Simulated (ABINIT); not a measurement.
Worked example: self-consistent single point of P (Cm, 4 atoms in the cell) in ABINIT.

Computed with PBE, norm-conserving pseudopotentials (PseudoDojo nc-sr-05 PBE standard) (plane waves; ABINIT).

```yaml
crystal:
  lattice:
    - [1.64672, -5.21380, 0.00000]
    - [1.64672, 5.21380, 0.00000]
    - [0.00000, 0.00000, 4.35810]
  atoms:
    - { symbol: P, position: [0.10170, 0.89830, 0.93087] }
    - { symbol: P, position: [0.39830, 0.60170, 0.41940] }
    - { symbol: P, position: [0.60170, 0.39830, 0.58060] }
    - { symbol: P, position: [0.89830, 0.10170, 0.08060] }
```

Reference input (self-consistent single point, DFT, PBE, plane waves, norm-conserving pseudopotentials (PseudoDojo nc-sr-05 PBE standard)): pseudos = [P.upf]; ecut = 22 Ha; ixc = 11; occopt = 3; tsmear = 0.00183747 Ha; ngkpt = 4 4 3; nshiftk = 1; shiftk = 0 0 0; potentials = PseudoDojo nc-sr-05 PBE standard; nband = 15; kptopt = 1; nstep = 50. This run's input differs from it in these lines:

```diff
@@ -24,3 +24,3 @@
 kptopt 1
-ngkpt 4 4 3
+ngkpt 10 10 7
 nshiftk 1
```

Output (repeated stretches shortened):

```
--- !BeginCycle
solver: {iscf: 7, nstep: 50, nline: 4, wfoptalg: 0, }
tolerances: {tolvrs: 1.00E-10, }
...

     iter   Etot(hartree)      deltaE(h)  residm     vres2
 ETOT  1  -27.682125074727    -2.768E+01 3.817E-02 9.262E+00
 ETOT  2  -27.695967469997    -1.384E-02 8.668E-03 1.213E-01
 ETOT  3  -27.695982681688    -1.521E-05 4.020E-03 9.654E-03
 ETOT  4  -27.695983649121    -9.674E-07 1.310E-03 4.690E-04
 ETOT  5  -27.695983696703    -4.758E-08 8.101E-04 4.716E-05
 ETOT  6  -27.695983702146    -5.444E-09 8.140E-04 4.438E-06
 ETOT  7  -27.695983702809    -6.631E-10 4.226E-04 1.492E-07
 ETOT  8  -27.695983702825    -1.613E-11 4.101E-04 8.555E-09
 ETOT  9  -27.695983702826    -7.816E-13 1.739E-04 2.255E-10
 ETOT 10  -27.695983702826    -1.421E-14 2.638E-04 1.672E-11
 At SCF step   10       vres2   =  1.67E-11 < tolvrs=  1.00E-10 =>converged.

 Cartesian components of stress tensor (hartree/bohr^3)
  sigma(1 1)= -1.03537330E-04  sigma(3 2)= -2.10429101E-05
  sigma(2 2)= -1.44381395E-04  sigma(3 1)=  0.00000000E+00
  sigma(3 3)= -6.23848497E-05  sigma(2 1)=  0.00000000E+00

 ----iterations are completed or convergence reached----

 reduced coordinates (array xred) for    4 atoms
       0.101700000426      0.898300003901      0.930873004072
       0.398300001720      0.601700002607      0.419400001835
       0.601700002607      0.398300001720      0.580600002540
       0.898300003901      0.101700000426      0.080600000353
 cartesian forces (eV/Angstrom) at end:
    1     -0.00000000000000    -0.25136140861269    -0.49417542482662
   [... lines left out ...]
 Fermi (or HOMO) energy (eV) =   6.13577   Average Vxc (eV)=  -9.87258
   [... lines left out ...]
total_energy        : -2.76959837028261E+01
total_energy_eV     : -7.53646043917905E+02
band_energy         : -5.22183400811027E-01
...

-Cartesian components of stress tensor (GPa)         [Pressure=  3.0431E+00 GPa]
- sigma(1 1)= -3.04617292E+00  sigma(3 2)= -6.19103685E-01
- sigma(2 2)= -4.24784658E+00  sigma(3 1)=  0.00000000E+00
- sigma(3 3)= -1.83542534E+00  sigma(2 1)=  0.00000000E+00

 Calculation completed.
```

The run converged in 10 iterations. Against the reference run the free energy drops by 28.1 meV/atom, the pressure stays near 3.04 GPa while the zz stress (positive for compression) goes from 0.77 to 1.84 GPa, the largest force goes from 0.602 to 0.554 eV/Å and no clean gap remains on the mesh (levels overlap or are partly filled), against 0.34 eV before.

The starting cell has typed, rounded lattice constants, without a prior relaxation at this level. Its lattice was rescaled by up to half a per cent. One atom was moved a little off its site on purpose. With a pressure of about 3 GPa the cell is away from its equilibrium volume at this level.

Cost on one core of a shared machine: roughly 5 min.
